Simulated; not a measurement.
The parent structure is Zn in the hcp (Mg type) structure (space group P6_3/mmc, No. 194; a = 2.6129 Å, c = 4.7815 Å; relaxed with 0.1 eV smearing). Axes: x lies along a and z along c of the hexagonal cell.

Calculations: PBEsol, no spin-orbit coupling.

Base values:

| Quantity | Result |
|---|---|
| Pressure | 0.0 GPa |
| Shortest interatomic distance | 2.613 Å |

The change: the cell is compressed by 3.00 % along x with no lateral relaxation, atoms relaxed at fixed cell.

**Question.** How does this affect the pressure?

**Answer.** The pressure (mean of the normal stresses, compression positive) goes from zero to 3.6 GPa.

**Question.** Predict the new energy relative to the base.

**Answer.** The energy goes up by 9.2 meV/atom.

The cells carry an imposed strain or load. Stability against distortions was not tested.
